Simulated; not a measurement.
# Converging the k-point mesh: PbTiO3 (P4mm, 5 atoms in the cell)

```
CELL_PARAMETERS angstrom
      3.88830     0.00000     0.00000
      0.00000     3.88830     0.00000
      0.00000     0.00000     4.13755
ATOMIC_POSITIONS crystal
  Ti 0.50000 0.50000 0.55008
  Pb 0.00000 0.00000 0.00000
  O  0.50000 0.50000 0.11200
  O  0.00000 0.50000 0.61200
  O  0.50000 0.00000 0.61200
```

Computed with PBE (plane waves, PAW).

Base settings: basis.ecutwfc = 30.9 Ry; kpoints.mp_grid.grid = 6 6 6; hamiltonian.xc = pbe; hamiltonian.pseudopotentials = {kind: paw} (the program's default PAW files); scf.occupations.method = fermi_dirac; scf.occupations.width = 0.0015 Ry.

The second cell is the first with its lattice scaled by 0.98.

Only quantities that move along the ladder and can be compared are tabulated.

The count of work is k-points × plane waves × bands × iterations; it is no time. Core times come from one kind of shared machine, to one figure; runs under 30 s give none.

The starting cell has typed, rounded lattice constants, without a prior relaxation at this level. Its lattice was rescaled by up to half a per cent. One atom was moved a little off its site on purpose. Spin-orbit coupling is off. In the base run, with a pressure of about 6 GPa the cell is away from its equilibrium volume at this level. The program's pressure includes its estimate of the finite-basis (Pulay) stress.

Steps (kpoints.mp_grid.grid): 2 2 2; 3 3 3; 4 4 4; 5 5 4; 5 5 5; 6 6 5; 6 6 6; 7 7 6; 7 7 7; 8 8 8; 9 9 9; 10 10 9; 11 11 10; 12 12 12; 14 14 13; 15 15 14; 17 17 16; 18 18 17.

**Question.** What is the coarsest kpoints.mp_grid.grid that holds the energy of the compressed cell less the first within 2 meV/atom of the last step, with all finer ones?

**Answer.** 3 3 3, at 0.012 of the last step's count of work; the step before is off by 6.4 meV/atom.

**Question.** What is the coarsest kpoints.mp_grid.grid that holds the forces within 0.02 eV/Å of the last step, with all finer ones?

**Answer.** 4 4 4, at 0.036 of the last step's count of work; the step before is off by 0.20 eV/Å.

| kpoints.mp_grid.grid | free energy less the last step's (meV/atom) | energy of the compressed cell less the first (meV/atom) | pressure (GPa) | largest difference of a force vector from the last step's (eV/Å) | gap on the mesh (eV) | count of work / last | core time / last (rough) |
|---|---|---|---|---|---|---|---|
| 2 2 2 | 75.69 | 60.80 | 7.10 | 1.637 | 1.459 | 0.012 | – |
| 3 3 3 | 1.77 | 54.32 | 5.67 | 0.200 | 2.292 | 0.012 | – |
| 4 4 4 | 1.01 | 54.52 | 5.75 | 0.014 | 1.586 | 0.036 | – |
| 5 5 4 | 0.45 | 54.54 | 5.73 | 0.007 | 1.904 | 0.036 | – |
| 5 5 5 | -0.06 | 54.42 | 5.72 | 0.001 | 1.906 | 0.036 | – |
| 6 6 5 | 0.10 | 54.44 | 5.72 | 0.002 | 1.589 | 0.061 | – |
| 6 6 6 | 0.07 | 54.40 | 5.72 | 0.000 | 1.590 | 0.081 | – |
| 7 7 6 | 0.00 | 54.45 | 5.72 | 0.000 | 1.763 | 0.081 | – |
| 7 7 7 | -0.02 | 54.46 | 5.72 | 0.000 | 1.763 | 0.081 | – |
| 8 8 8 | 0.01 | 54.43 | 5.72 | 0.000 | 1.590 | 0.15 | – |
| 9 9 9 | 0.00 | 54.44 | 5.72 | 0.000 | 1.698 | 0.15 | – |
| 10 10 9 | 0.01 | 54.41 | 5.72 | 0.000 | 1.590 | 0.21 | – |
| 11 11 10 | 0.00 | 54.43 | 5.72 | 0.000 | 1.663 | 0.25 | – |
| 12 12 12 | 0.01 | 54.42 | 5.72 | 0.000 | 1.590 | 0.40 | – |
| 14 14 13 | 0.01 | 54.42 | 5.72 | 0.000 | 1.590 | 0.51 | – |
| 15 15 14 | 0.00 | 54.43 | 5.72 | 0.000 | 1.630 | 0.58 | 0.5 |
| 17 17 16 | 0.00 | 54.43 | 5.72 | 0.000 | 1.621 | 0.82 | 0.7 |
| 18 18 17 | 0.00 | 54.43 | 5.72 | 0.000 | 1.590 | 1.0 | 1 |

The energy difference between the two cells stays within 1 meV/atom of the last step's from 3 3 3 on, the total only from 5 5 4 on: much of the error is common to both cells and cancels.

The gap on the mesh jumps up and down from mesh to mesh; it is no smooth measure of convergence.

Keys are those of the program.
